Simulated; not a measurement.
Worked sum: energy of configuration A over configuration B

Subject: the energy of configuration A over configuration B. The value is E(A) − E(B).

A: a slab of ZnO (wurtzite, P6₃mc) cut along (1 0 -1 0), 65 atoms, rectangular cell of 6.56 × 10.59 Å (69.4 Å²), symmetry Pm within 0.02 Å, 10.5 Å thick under 16 Å of vacuum, in-plane vectors held at the crystal's; planes from bottom to top: Zn4O4 × 8 | H, its two faces unlike (dipole correction applied); added, foreign or displaced atoms, above the top plane: H bound to 1 O at 0.97 Å; spin state with PBE: no moments.

B: a slab of ZnO (wurtzite, P6₃mc) cut along (1 0 -1 0), 65 atoms, rectangular cell of 6.56 × 10.59 Å (69.4 Å²), symmetry Pm within 0.02 Å, 10.9 Å thick under 16 Å of vacuum, in-plane vectors held at the crystal's; planes from bottom to top: Zn4O4 × 6 | Zn8O8 | H, its two faces unlike (dipole correction applied); added, foreign or displaced atoms, above the top plane: H bound to 1 Zn at 1.57 Å; partly filled levels (a metallic host or states in the gap) with PBE; spin state with PBE: parallel moments, net moment 0.9 μB a cell.

Setting: static, neutral cells (PAW) whose structures rest at the PBE level. The program runs with its default PAW set. Other levels take these structures. The lattices are those relaxed with PBE, so at other levels the solids can be strained, which adds to the spread. Larger cells are relaxed from a start prepared with the learned potential CHGNet, on a coarser mesh till forces fall under 0.03 eV/Å, which some starts already meet. A dispersion term (D3(BJ), or D4 for r2SCAN) was computed beside these levels and is taken off wherever the name lacks it. Space groups of crystals are read within 0.01 Å. No search over spin orders was made beyond those shown. Cell A has symmetry Pm within 0.02 Å and got no random move, so less symmetric positions, which may lie lower, weren't tried. Cell B has symmetry Pm within 0.02 Å and got no random move, so less symmetric positions, which may lie lower, weren't tried.

Total energies of the cells in eV, at zero smearing width. They compare only within one column; the weights balance every element.

```tsv
cell	atoms	weight	PBE	PBE+D3(BJ)
A: ZnO(1 0 -1 0) slab with H	65	+1	-124387.84742	-124399.40200
B: ZnO(1 0 -1 0) slab with H	65	−1	-124386.00011	-124397.54662
```

PBE: (-124387.84742) − (-124386.00011) = -1.847 eV.

PBE+D3(BJ): (-124399.40200) − (-124397.54662) = -1.855 eV.

What follows from the PBE value: With equal degeneracies and no entropy terms, the ratio of A to B in equilibrium is exp(−ΔE/k_BT) with ΔE = -1.847 eV: 1.1×10^31 at 300 K and 2.0×10^9 at 1000 K.
